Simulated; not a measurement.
Ir, response to strain

Consider Ir in the fcc (Cu type) structure (space group Fm-3m, No. 225; a = 3.871 Å). Axes: x, y, z lie along the cube axes.

Strains are applied to the cell and any free atomic positions relax; under biaxial strain the out-of-plane vector relaxes too; under stress the whole cell relaxes.

All numbers come from PBE (plane waves to 420 eV, PAW, no SOC).

Notes on the quantities. pressure: mean of the normal stresses, compression positive; energy relative to the base: free energy F.

```tsv
case	pressure	shortest interatomic distance	energy relative to the base
base	0.0 GPa	5.172 bohr	0 meV/atom
biaxial strain +1.28 %, plane normal [001], relaxed out of plane	-5.1 GPa	5.181 bohr	+9.1 meV/atom
uniaxial strain ε_xx = −4.76 %	19.7 GPa	5.051 bohr	+67 meV/atom
uniaxial stress, 2 GPa compression along x	–	5.164 bohr	+0.4 meV/atom
tensor shear ε_yz = +0.39 %	0.0 GPa	5.152 bohr	+0.7 meV/atom
tensor shear ε_xz = −0.55 %	0.1 GPa	5.144 bohr	+1.4 meV/atom
```

Without a gap, meshes like the base's 21×21×21 leave anisotropic stresses uncertain by several tenths of a GPa, and small strain energies with them. Beyond what the load breaks, stability against distortions was not tested. All final runs are without spin polarisation.

The program is a first-principles code.
